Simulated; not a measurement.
The parent structure is Cs$_{3}$Bi (space group Fm-3m, No. 225; a = 9.511 Å; a model cell, its experimental status unchecked). Axes: x, y, z lie along the cube axes.

Level of theory: PBE (plane waves to 420 eV, PAW, spin-orbit coupling left out).

For the base:

Volume per atom: 53.77 Å³

The change: biaxial strain +0.16 %, plane normal [001], relaxed out of plane (Cartesian); in-plane vectors clamped, the third vector and the atoms free.

### Question
What happens to the volume per atom?

### Answer
The volume per atom rises by 0.04 Å³, from 53.77 Å³ to 53.81 Å³.

No phonon test of stability was made.

The program is a quantum-chemistry and plane-wave code.
